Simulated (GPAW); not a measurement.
**A short convergence ladder for C (R-3m, 2 atoms in the cell)**

```
CELL_PARAMETERS angstrom
      0.00000     1.79242     1.79242
      1.79242     0.00000     1.79242
      1.79242     1.79242     0.00000
ATOMIC_POSITIONS crystal
  C  0.00805 0.00805 0.00805
  C  0.25000 0.25000 0.25000
```

Base method: PBE, GPAW PAW datasets PBE (gpaw-data 1.0.1) (plane waves; GPAW).

Base settings: mode = pw; ecut = 950 eV; xc = PBE; kpts = 4 4 4; mesh shift (steps) = 0 0 0; occupations.name = fermi-dirac; occupations.width = 0.01 eV; nbands = -8; convergence.bands = -6; symmetry.symmorphic = false.

The count of work is k-points × plane waves × bands × iterations; it is no time. Core times come from one kind of shared machine, to one figure; runs under 30 s give none.

**The plane-wave cutoff**

The mesh stays at the base's, so the ladder's end is converged at best in this setting alone.

Only quantities that move along the ladder and can be compared are tabulated.

```csv
ecut,free energy less the last step's (meV/atom),pressure (GPa),largest difference of a force vector from the last step's (eV/Å),count of work / last,core time / last (rough)
330 eV,357.77,-40.85,0.169,0.22,0.7
430 eV,61.12,-11.38,0.030,0.30,0.3
520 eV,17.68,-3.14,0.002,0.38,0.6
950 eV,0.00,-2.89,0.000,1.0,1
```

Coarsest ecut that holds the forces within 0.005 eV/Å of the last step, with all finer ones: 520 eV, at 0.38 of the last step's count of work; the step before is off by 0.030 eV/Å.

Coarsest ecut that holds the free energy within 5 meV/atom: not settled: the last two steps still differ by 18 meV/atom, over half the tolerance, so the ladder does not show it.

Coarsest ecut that holds the pressure within 0.5 GPa of the last step, with all finer ones: 520 eV, at 0.38 of the last step's count of work; the step before is off by 8.5 GPa.

At the lowest cutoff the pressure lies 38.0 GPa under the last step's, the usual sign of Pulay stress in an incomplete plane-wave basis.

On the base run: the starting cell has typed, rounded lattice constants, without a prior relaxation at this level. Its lattice was rescaled by up to half a per cent. One atom was moved a little off its site on purpose. In the base run, forces exceed 1 eV/Å.
